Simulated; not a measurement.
A periodic model of amorphous Zr36O72:

```yaml
crystal:
  lattice:
    - [11.17669, 0.00000, 0.00000]
    - [0.00000, 11.17669, 0.00000]
    - [0.00000, 0.00000, 11.17669]
  atoms:
    - { symbol: Zr, position: [0.27731, 0.10081, 0.78160] }
    - { symbol: Zr, position: [0.47203, 0.07001, 0.98799] }
    - { symbol: Zr, position: [0.60465, 0.07800, 0.67851] }
    - { symbol: Zr, position: [0.66088, 0.74988, 0.64585] }
    - { symbol: Zr, position: [0.10924, 0.34237, 0.75370] }
    - { symbol: Zr, position: [0.21961, 0.28330, 0.48779] }
    - { symbol: Zr, position: [0.89315, 0.71825, 0.45164] }
    - { symbol: Zr, position: [0.29818, 0.83617, 0.09112] }
    - { symbol: Zr, position: [0.13304, 0.38899, 0.06586] }
    - { symbol: Zr, position: [0.65597, 0.86690, 0.21214] }
    - { symbol: Zr, position: [0.10115, 0.63249, 0.65688] }
    - { symbol: Zr, position: [0.45156, 0.07330, 0.32882] }
    - { symbol: Zr, position: [0.83192, 0.44890, 0.75495] }
    - { symbol: Zr, position: [0.55658, 0.57998, 0.11857] }
    - { symbol: Zr, position: [0.41025, 0.65396, 0.87124] }
    - { symbol: Zr, position: [0.75232, 0.99582, 0.94588] }
    - { symbol: Zr, position: [0.13513, 0.94700, 0.50888] }
    - { symbol: Zr, position: [0.40505, 0.75073, 0.37045] }
    - { symbol: Zr, position: [0.92357, 0.90909, 0.72799] }
    - { symbol: Zr, position: [0.17317, 0.57010, 0.29075] }
    - { symbol: Zr, position: [0.88256, 0.18997, 0.60793] }
    - { symbol: Zr, position: [0.94862, 0.40564, 0.43111] }
    - { symbol: Zr, position: [0.72941, 0.19501, 0.33086] }
    - { symbol: Zr, position: [0.15525, 0.09672, 0.25340] }
    - { symbol: Zr, position: [0.78882, 0.34324, 0.02526] }
    - { symbol: Zr, position: [0.90151, 0.57502, 0.17582] }
    - { symbol: Zr, position: [0.37670, 0.54142, 0.58695] }
    - { symbol: Zr, position: [0.74795, 0.67137, 0.93018] }
    - { symbol: Zr, position: [0.54961, 0.30086, 0.51549] }
    - { symbol: Zr, position: [0.39143, 0.85990, 0.64732] }
    - { symbol: Zr, position: [0.00256, 0.13789, 0.98810] }
    - { symbol: Zr, position: [0.50843, 0.35698, 0.85580] }
    - { symbol: Zr, position: [0.42072, 0.33026, 0.20619] }
    - { symbol: Zr, position: [0.95918, 0.87448, 0.19285] }
    - { symbol: Zr, position: [0.64979, 0.53664, 0.38807] }
    - { symbol: Zr, position: [0.06940, 0.70930, 0.96399] }
    - { symbol: O, position: [0.58230, 0.91040, 0.60548] }
    - { symbol: O, position: [0.59325, 0.95039, 0.05072] }
    - { symbol: O, position: [0.83626, 0.55498, 0.35236] }
    - { symbol: O, position: [0.96816, 0.32378, 0.01411] }
    - { symbol: O, position: [0.47297, 0.89006, 0.26869] }
    - { symbol: O, position: [0.46603, 0.11642, 0.50434] }
    - { symbol: O, position: [0.32583, 0.97020, 0.96347] }
    - { symbol: O, position: [0.57381, 0.68937, 0.29175] }
    - { symbol: O, position: [0.15603, 0.21403, 0.10634] }
    - { symbol: O, position: [0.50509, 0.47806, 0.27096] }
    - { symbol: O, position: [0.28220, 0.98785, 0.21402] }
    - { symbol: O, position: [0.53638, 0.24299, 0.33164] }
    - { symbol: O, position: [0.04470, 0.29811, 0.56921] }
    - { symbol: O, position: [0.69402, 0.35981, 0.86749] }
    - { symbol: O, position: [0.28883, 0.69346, 0.68943] }
    - { symbol: O, position: [0.75987, 0.83427, 0.83793] }
    - { symbol: O, position: [0.22525, 0.95370, 0.67941] }
    - { symbol: O, position: [0.42378, 0.49516, 0.77255] }
    - { symbol: O, position: [0.08143, 0.57171, 0.08374] }
    - { symbol: O, position: [0.20503, 0.47675, 0.64191] }
    - { symbol: O, position: [0.58146, 0.58248, 0.93013] }
    - { symbol: O, position: [0.82566, 0.82201, 0.60158] }
    - { symbol: O, position: [0.90680, 0.72936, 0.05750] }
    - { symbol: O, position: [0.54359, 0.26402, 0.69579] }
    - { symbol: O, position: [0.71833, 0.66673, 0.49839] }
    - { symbol: O, position: [0.89695, 0.22305, 0.40940] }
    - { symbol: O, position: [0.16134, 0.11406, 0.44197] }
    - { symbol: O, position: [0.64202, 0.03336, 0.30972] }
    - { symbol: O, position: [0.99300, 0.43175, 0.23515] }
    - { symbol: O, position: [0.12555, 0.16764, 0.85631] }
    - { symbol: O, position: [0.69812, 0.36518, 0.40225] }
    - { symbol: O, position: [0.61415, 0.09207, 0.86918] }
    - { symbol: O, position: [0.94703, 0.97870, 0.89943] }
    - { symbol: O, position: [0.19080, 0.40974, 0.90283] }
    - { symbol: O, position: [0.67388, 0.72563, 0.08835] }
    - { symbol: O, position: [0.92775, 0.27802, 0.76860] }
    - { symbol: O, position: [0.50399, 0.76491, 0.77544] }
    - { symbol: O, position: [0.27799, 0.71829, 0.23943] }
    - { symbol: O, position: [0.82070, 0.16023, 0.97725] }
    - { symbol: O, position: [0.74249, 0.25663, 0.17189] }
    - { symbol: O, position: [0.80476, 0.94254, 0.11881] }
    - { symbol: O, position: [0.81903, 0.81461, 0.30888] }
    - { symbol: O, position: [0.31781, 0.88169, 0.47236] }
    - { symbol: O, position: [0.43617, 0.01363, 0.74432] }
    - { symbol: O, position: [0.70183, 0.17106, 0.54039] }
    - { symbol: O, position: [0.00854, 0.04907, 0.14724] }
    - { symbol: O, position: [0.85248, 0.52212, 0.94795] }
    - { symbol: O, position: [0.73877, 0.60886, 0.74759] }
    - { symbol: O, position: [0.06016, 0.93478, 0.33898] }
    - { symbol: O, position: [0.55582, 0.48909, 0.54010] }
    - { symbol: O, position: [0.99515, 0.03202, 0.61032] }
    - { symbol: O, position: [0.98864, 0.57224, 0.52324] }
    - { symbol: O, position: [0.24800, 0.23439, 0.66929] }
    - { symbol: O, position: [0.01764, 0.68501, 0.28812] }
    - { symbol: O, position: [0.00688, 0.50691, 0.75730] }
    - { symbol: O, position: [0.47679, 0.71039, 0.54221] }
    - { symbol: O, position: [0.48610, 0.39956, 0.04325] }
    - { symbol: O, position: [0.28930, 0.60700, 0.43396] }
    - { symbol: O, position: [0.05209, 0.78827, 0.55176] }
    - { symbol: O, position: [0.72980, 0.49895, 0.14291] }
    - { symbol: O, position: [0.42941, 0.70271, 0.05514] }
    - { symbol: O, position: [0.02008, 0.74829, 0.79068] }
    - { symbol: O, position: [0.30204, 0.22076, 0.31266] }
    - { symbol: O, position: [0.24668, 0.72269, 0.93374] }
    - { symbol: O, position: [0.37627, 0.37023, 0.50428] }
    - { symbol: O, position: [0.26536, 0.44576, 0.18781] }
    - { symbol: O, position: [0.82978, 0.38636, 0.58929] }
    - { symbol: O, position: [0.78997, 0.05126, 0.72023] }
    - { symbol: O, position: [0.13539, 0.41924, 0.40074] }
    - { symbol: O, position: [0.45815, 0.15666, 0.14226] }
    - { symbol: O, position: [0.11408, 0.83778, 0.08329] }
    - { symbol: O, position: [0.39772, 0.21334, 0.88851] }
```

Methods: PBE, scalar-relativistic without spin-orbit coupling; r2SCAN, scalar-relativistic without spin-orbit coupling; HSE06, scalar-relativistic without spin-orbit coupling. Neutral PBE cell, which sets geometry, pressure and energy: sampling: a 2×2×2 Γ-centred mesh; Fermi-Dirac width 0.02 eV; no spin polarisation. Exact exchange is cut at the faces of this 11 Å cell, which leaves hybrid gaps a finite-size error.

It comes from a melt-quench run on a machine-learned potential (CHGNet), relaxed afterwards by DFT. O atoms were pushed apart during the dynamics, to hinder bonds among them. The hot cell started wider than the set density and was brought back towards it in steps. It is the lowest in DFT energy of 4 quenches. It is a model cell: composition and starting density were chosen by hand, and all elements were melted together. No dispersion term was used. A short ab initio anneal came between quench and relaxation. The quench was far faster than any real one, so the model tends to hold more defects than a real film. One small periodic cell is one sample of the glass; other quenches scatter about these values. The volume was free in the relaxation, at fixed shape.

Problem. Give the pressure, the energy against reference phases and the spacing of the highest filled and lowest empty levels.

Solution. 
Pressure on a 2×2×2 Γ-centred mesh: 0.05 GPa
Largest force and stress component on that mesh (the relaxation ran on the zone centre alone): 0.04 eV/Å and 0.8 GPa
Energy relative to monoclinic ZrO2 (lowest mix at this level among the phases computed, not always the ambient ones): 0.154 eV/atom
Level gap on a 2×2×2 Γ-centred mesh (PBE): 3.26 eV
Level gap at the zone centre (PBE): 3.29 eV
Level gap at the zone centre (r2SCAN): 3.73 eV
Level gap at the zone centre (HSE06): 4.80 eV
Distance between the nearest levels spread over more than a fifth of the atoms or a third of the atoms of their main element (six at least) (PBE, zone centre): 3.63 eV

Problem. At PBE and the zone centre, how localised are the states just below and above the Fermi level (participation number: the atoms over which a state spreads)?

Solution. The highest filled state is spread over 7.4 atoms' worth, largest on O67, with weights by element (charge in smoothed Voronoi cells) O 0.94, Zr 0.06. The lowest empty state is spread over 19.6 atoms' worth, largest on Zr25, with weights by element (charge in smoothed Voronoi cells) Zr 0.65, O 0.35.

At PBE the levels at the filled edge of the gap are localised (band-tail or defect states), and the nearest spread-out levels lie 3.6 eV apart at the zone centre.

Bonds are counted up to Zr-Zr 3.41 Å, Zr-O 2.92 Å, O-O 1.58 Å. Two cations that share two anions don't count as bonded, nor two that share one unless they lie closer than Zr-Zr 3.32 Å.

Added carriers, by PBE, scalar-relativistic without spin-orbit coupling on the zone centre alone. Charged cells keep the cell fixed and stand in a uniform background, with no image correction, at a width of 0.01 eV; where the count is odd the moment is locked at 1 μB, unless the neutral cell bore moments. Each starts from the undistorted neutral geometry alone. PBE's self-interaction favours spread-out carriers, so it can miss traps that a hybrid finds.

Problem. What happens at PBE when the cell takes an extra electron and the atoms relax?

Solution. Relaxation lowers the charged cell by 0.26 eV. The largest moves are O65 0.20 Å, Zr26 0.16 Å, O96 0.14 Å, O55 0.12 Å. The level that holds the added charge spreads over 7.7 atoms' worth, most on Zr26 (weight 0.28): a partly localised carrier. No bond crosses its cut-off with a change of over 0.15 Å (metal-metal contacts aside). Made neutral again at that geometry, the cell lies +0.43 eV from the neutral start.

Problem. What happens at PBE when the cell takes a hole and the atoms relax?

Solution. Relaxation lowers the charged cell by 0.28 eV. The largest moves are O96 0.14 Å, O67 0.14 Å, O83 0.14 Å, O41 0.13 Å. The level that was emptied spreads over 4.5 atoms' worth, most on O103 (weight 0.35): a localised (trapped) carrier, which neighbours of that atom can share. Bonds broken: Zr8-O41, Zr35-O96. Bonds formed: Zr28-O96. Made neutral again at that geometry, the cell lies +0.66 eV from the neutral start.
